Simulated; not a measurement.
We consider cubic perovskite CsPbI3 (cubic high-temperature phase), described by PBEsol+SOC (PAW).

Run with plane-wave cutoff 520 eV, 6×6×6 k mesh, Fermi–Dirac smearing 0.01 eV, PAW data made under PBE.

Properties against volume:

```
V (Å³/atom)  P (GPa)  smallest gap on the k mesh (eV)
-----------  -------  -------------------------------
45.679          1.22                            0.283
46.651          0.76                            0.204
47.623          0.36                            0.130
48.595         -0.01                            0.062
49.567         -0.32                            0.000
50.539         -0.60                            0.055
51.511         -0.85                            0.107
```

Note: the gap closes near 49.6 Å³/atom. At smaller volumes the band order at R is inverted, so the values there measure the inversion on this mesh, and the true gap between mesh points can be smaller. This inversion at zero pressure comes from the functional's far too small gap; real cubic CsPbI3 is an ordinary semiconductor.

The cell was held cubic with the atoms on their ideal sites, so it can be a saddle point above a distorted one.

The program is a quantum-chemistry and plane-wave code.
